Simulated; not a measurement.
Subject: the energy of one form of PbO2 over another. The value is E(A) − E(B), in meV per atom.

A: PbO2 (Pa-3), 12 atoms in the cell; this is a structure built by hand that this text hasn't matched to a measured one; metallic (partly filled levels) with PBE, k-point mesh 8×8×8 on the run's own vectors.
```xyz
12
Lattice="5.4524 0.0000 0.0000 0.0000 5.4524 0.0000 0.0000 0.0000 5.4524" Properties=species:S:1:pos:R:3 pbc="T T T"
Pb     0.0000     0.0000     0.0000
Pb     2.7262     0.0000     2.7262
Pb     0.0000     2.7262     2.7262
Pb     2.7262     2.7262     0.0000
O      1.8325     1.8325     1.8325
O      0.8937     3.6199     4.5587
O      3.6199     4.5587     0.8937
O      4.5587     0.8937     3.6199
O      3.6199     3.6199     3.6199
O      4.5587     1.8325     0.8937
O      1.8325     0.8937     4.5587
O      0.8937     4.5587     1.8325
```

B: PbO2 (rutile, P4₂/mnm), 6 atoms in the cell; metallic (partly filled levels) with PBE, k-point mesh 10×8×8 on the run's own vectors.
```
PbO2
1.0
    0.00000     0.00000     3.44431
    5.08006     0.00000     0.00000
    0.00000     5.08006     0.00000
Pb O
2 4
Cartesian
  0.00000   0.00000   0.00000
  2.54003   2.54003   1.72216
  1.56449   1.56449   0.00000
  3.51557   3.51557   0.00000
  0.97554   4.10452   1.72216
  4.10452   0.97554   1.72216
```

Plane-wave PAW calculations with the program, its default PAW set, cutoff 500 eV. The structures are at rest with PBE; other levels are single points on them. Neutral cells; Fermi-Dirac smearing of at most 0.05 eV in the solids, energies taken to zero width. The lattices are those relaxed with PBE, so at other levels the solids can be strained. A dispersion term (D3(BJ), or D4 for r2SCAN) was computed beside these levels and is taken off wherever the name lacks it. Nuclei at rest; no vibrational terms. No structure search was made; lower ones may exist. The runs are scalar-relativistic, without spin-orbit coupling.

### Question
Predict the value from r2SCAN.

### Answer
35 meV/atom for A less B, so PbO2 (rutile, P4₂/mnm) (B) lies lower.
